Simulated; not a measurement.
Electronic density of states of amorphous silicon carbide (Si₂₄C₄₀), density 2.93 g/cm³, on a 2×2×2 Γ-centred mesh with a Gaussian width of 0.1 eV; energies count from the Fermi level. Cell and mesh are small, so fine structure isn't converged. The numbers are results of PBE, scalar-relativistic without spin-orbit coupling (plane waves to 420 eV, PAW), not measurements. Sampling: a 2×2×2 Γ-centred mesh; Fermi-Dirac width 0.05 eV; no spin polarisation. By band count a spacing of about 0.09 eV stays between filled and empty levels on this mesh. The smearing partly fills the levels next to it, and the Gaussian width hides it in the curve, so the states at the Fermi level don't show the material to be a metal.

It comes from a melt-quench run on a machine-learned potential (CHGNet), relaxed afterwards by DFT. The hot cell started wider than the set density and was brought back towards it in steps. It is the lowest in DFT energy of 2 quenches. It is a model cell: composition and starting density were chosen by hand, and all elements were melted together. No dispersion term was used. A short ab initio anneal came between quench and relaxation. Its density started from a set value of 3.04 and ended at 2.93 g/cm³. The simulated quench (nominally 860 K/ps over its main leg) is rapid and tends to freeze in more defects than a deposited or slowly cooled glass has. A cell of this size samples the disorder only roughly. The volume was free in the relaxation, at fixed shape. Stress components on the final sampling reach 4.0 GPa. On a 2×2×2 Γ-centred mesh force components of up to 0.22 eV/Å stay, since the relaxation ran on one k-point at (1/4, 1/4, 1/4).

```
E - EF (eV)  states/(eV atom)
-----------  ----------------
-12.00                   0.13
-11.90                   0.10
-11.80                   0.12
-11.70                   0.14
-11.60                   0.17
-11.50                   0.14
-11.40                   0.10
-11.30                   0.11
-11.20                   0.15
-11.10                   0.14
-11.00                   0.11
-10.90                   0.14
-10.80                   0.13
-10.70                   0.14
-10.60                   0.16
-10.50                   0.18
-10.40                   0.17
-10.30                   0.17
-10.20                   0.17
-10.10                   0.18
-10.00                   0.17
-9.90                    0.19
-9.80                    0.21
-9.70                    0.22
-9.60                    0.21
-9.50                    0.20
-9.40                    0.20
-9.30                    0.22
-9.20                    0.22
-9.10                    0.22
-9.00                    0.27
-8.90                    0.21
-8.80                    0.19
-8.70                    0.23
-8.60                    0.25
-8.50                    0.25
-8.40                    0.26
-8.30                    0.23
-8.20                    0.23
-8.10                    0.26
-8.00                    0.30
-7.90                    0.30
-7.80                    0.27
-7.70                    0.26
-7.60                    0.23
-7.50                    0.21
-7.40                    0.26
-7.30                    0.31
-7.20                    0.35
-7.10                    0.32
-7.00                    0.26
-6.90                    0.28
-6.80                    0.34
-6.70                    0.35
-6.60                    0.31
-6.50                    0.31
-6.40                    0.31
-6.30                    0.30
-6.20                    0.31
-6.10                    0.30
-6.00                    0.35
-5.90                    0.35
-5.80                    0.33
-5.70                    0.35
-5.60                    0.31
-5.50                    0.26
-5.40                    0.23
-5.30                    0.31
-5.20                    0.39
-5.10                    0.38
-5.00                    0.36
-4.90                    0.33
-4.80                    0.37
-4.70                    0.39
-4.60                    0.38
-4.50                    0.36
-4.40                    0.36
-4.30                    0.35
-4.20                    0.35
-4.10                    0.37
-4.00                    0.43
-3.90                    0.44
-3.80                    0.39
-3.70                    0.31
-3.60                    0.31
-3.50                    0.34
-3.40                    0.33
-3.30                    0.28
-3.20                    0.28
-3.10                    0.36
-3.00                    0.40
-2.90                    0.32
-2.80                    0.31
-2.70                    0.36
-2.60                    0.39
-2.50                    0.39
-2.40                    0.36
-2.30                    0.33
-2.20                    0.32
-2.10                    0.30
-2.00                    0.30
-1.90                    0.28
-1.80                    0.34
-1.70                    0.38
-1.60                    0.33
-1.50                    0.27
-1.40                    0.26
-1.30                    0.22
-1.20                    0.21
-1.10                    0.24
-1.00                    0.22
-0.90                    0.19
-0.80                    0.20
-0.70                    0.17
-0.60                    0.08
-0.50                    0.10
-0.40                    0.18
-0.30                    0.24
-0.20                    0.20
-0.10                    0.15
0.00                     0.11
0.10                     0.09
0.20                     0.10
0.30                     0.06
0.40                     0.02
0.50                     0.04
0.60                     0.09
0.70                     0.13
0.80                     0.14
0.90                     0.14
1.00                     0.15
1.10                     0.17
1.20                     0.14
1.30                     0.15
1.40                     0.23
1.50                     0.23
1.60                     0.26
1.70                     0.22
1.80                     0.17
1.90                     0.21
2.00                     0.23
2.10                     0.22
2.20                     0.19
2.30                     0.21
2.40                     0.25
2.50                     0.25
2.60                     0.29
2.70                     0.34
2.80                     0.36
2.90                     0.31
3.00                     0.28
3.10                     0.31
3.20                     0.31
3.30                     0.28
```
